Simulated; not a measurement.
Structures of equal composition on the (111) surface of fcc Au: a pseudomorphic layer of Os in the host's stacking; a pseudomorphic layer of Os in the other hollow. The slabs share one bottom face, and each structure is named by its start. These are constructed structures in small cells; real faces may alloy, dewet or reconstruct in larger ones, and not all known structures of the face are among them. Slabs of six Au planes with the Os layer on top, Fermi-Dirac smearing of 0.1 eV. Bottom of the slabs: a bare face, its two planes held. Relaxed from the named starts with such symmetry as they have, on meshes of like density; energies extrapolated to zero smearing; no spin-orbit coupling, no U. Spin-polarised runs, if any, are marked in brackets, and their order is one that fits the cell; the others ran without spin.

Method: PBE (plane waves to 420 eV, PAW).

Task: Order them by energy per 1x1 cell (lowest first) at the level PBE.

Result: a pseudomorphic layer of Os in the host's stacking (0.000 eV), a pseudomorphic layer of Os in the other hollow (0.038 eV)
